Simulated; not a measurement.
For C (model structure: flat γ-graphyne sheets stacked directly above each other along c, P6/mmm, No. 191, 12 atoms in the cell), LDA (PAW) gives:

```
Item                                  Result
------------------------------  ------------
equilibrium lattice constant a       6.826 Å
lattice parameter c                  3.438 Å
cohesive energy                 8.21 eV/atom
```

Q: What does r²SCAN (PAW) give for the same quantities?

A: 
- lattice constant a: 6.852 Å (rises by 0.4 %)
- lattice parameter c: 3.785 Å (goes up by 10 %)
- cohesive energy: 6.94 eV/atom (shrinks by 1.27 eV/atom)

Changes are worked out from the printed values. Here c is the spacing between weakly bound sheets, and neither level has a dispersion correction.

Unless a cell is named, each level is at its own relaxed cell (LDA 11.56, r²SCAN 12.82 Å³/atom).

The program's density-functional and Hartree–Fock values are scalar-relativistic unless marked +SOC, with PAW data made under PBE.

A model structure was made by putting elements into a prototype or built by hand; it is no filed structure, need not be a known phase, and can be a saddle point held by its symmetry.
